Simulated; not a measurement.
## Al3Sc: transverse stress against strain

Al3Sc (L1_2, Pm-3m, 17.314 Å³/atom at rest, cube axes along x, y and z) under a strain ε along a cube axis (axis z), the other axes held. PBE in a plane-wave DFT program (PAW, default set), 420 eV, 14×14×14 Γ-centred mesh, Fermi-Dirac smearing 0.10 eV; ions are relaxed within the symmetry of each cell. Stress is positive for a compressed cell.

Here s stands for strain and y for stress xx.

```
strain (%)  stress xx (GPa)
----------  ---------------
-3.00                     ?
-1.20                  0.51
-0.60                  0.25
0.00                   0.00
0.60                  -0.23
1.20                  -0.45
```

Task: Fit y against s with a straight line, and predict the withheld value at s = -3.00.

Result: Means: s 0, y 0.016. About the means, the sum of products is -1.4400 and the sum of squares of s is 3.6000; the slope is their ratio. Least squares gives y = 0.016 - 0.4000·s. Residuals (row less fit): 0.014, -0.006, -0.016, -0.006, 0.014; standard error 0.015 (degrees of freedom: 3). The slope gives the elastic constant C12 = 40 ± 0.8 GPa. At the withheld row, y = 0.016 - 0.4000 × (-3.0) = 1.216 GPa. The calculation gives 1.39 GPa, 0.174 GPa above the prediction (9.5 % of the range of y in the table). The row lies outside the fitted rows, so this is an extrapolation. From the scatter of the fitted rows alone, a prediction at this place has a standard error of 0.030 GPa, so the miss is 5.8 times that.

One order more, fitted to all 11 runs of the series, follows each within 0.01, so the miss is the next term of a smooth law. In a metal these values are sensitive to mesh and smearing; energies are taken to zero smearing, stresses follow the free energy. Rows are the converged runs of the series near zero and its far end; series whose fitted rows scatter by over a few per cent of the range, as at a crossing or softening among them, aren't shown in this form. Most that stay on the fit to the last digits aren't either.
